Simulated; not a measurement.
Consider SnSe2 in the CdI2 type structure (space group P-3m1, No. 164; a = 3.8402 Å, c = 6.0066 Å; layered, stacked along the Cartesian z axis).

Method: PBE-D3(BJ)/PAW, no spin-orbit coupling. Band edges are the extreme levels among the sampled k-points (a Γ-centred 10 × 10 × 6 mesh and a path through the zone), so their positions are known only to that spacing, and smaller shifts don't show.

For the base:

The gap character is indirect, K–Γ (79 % along) → k = (0, 0.400, 1/3) in the run's primitive reciprocal basis.

It is then changed as follows: every lattice vector is stretched by 2.50 %, atoms relaxed at fixed cell.

Question: What does the calculation give for the largest internal atomic displacement and gap character after the change?

Answer: The largest internal atomic displacement comes out as 0.063 Å; the gap character stays indirect, K–Γ (79 % along) → k = (0, 0.400, 1/3) in the run's primitive reciprocal basis.

The base cell is relaxed; only the changed cell carries an imposed strain. Whether the strained cell is dynamically stable was not tested.
